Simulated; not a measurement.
Consider a (110) superlattice of 5 layers of Ge and 5 of AlAs (both in the zinc blende type), in-plane lattice that of Ge; the cell holds Ge10Al5As5; the substrate's cell, relaxed on its own mesh, departs from cubic by 0.3 %. Offsets are the edge of AlAs less that of Ge.

Levels used, each named beside its values: PBE (plane waves to 420 eV, PAW); HSE06 (plane waves to 420 eV, PAW); HSE06 with spin-orbit coupling (plane waves to 420 eV, PAW). Geometries and values that name no level are of the first. Values not marked SOC have no spin–orbit coupling; PBE gaps are too small against experiment. Its k-point mesh 8×6×2, Fermi–Dirac width 0.01 eV. HSE06 ran on meshes of its own (4×3×1, 5×4×5, 4×3×4); its edges and gaps are taken over the mesh and over extra points off it, mostly where PBE has its edges.

Question: Predict its period, gap and band alignment.

Answer: 
| Property | Value |
|---|---|
| period | 20.33 Å |
| in-plane lattice vector | 4.078 Å |
| strain of bulk AlAs held on this lattice, in plane and along the normal | +0.66 and +0.39 %, then -0.26 % |
| PBE gap of the superlattice over the mesh and listed points off it | 0.25 eV |
| HSE06 gap of the superlattice over the mesh and listed points off it | 0.93 eV |
| HSE06+SOC gap of the superlattice over the mesh and listed points off it | 0.89 eV |
| valence offset with the HSE06 line-up | -1.14 eV |
| conduction offset with the HSE06 line-up | +0.70 eV |
| valence offset (HSE06+SOC) | -1.15 eV |
| conduction offset (HSE06+SOC) | +0.68 eV |
| alignment (HSE06+SOC) | type I (straddling) |
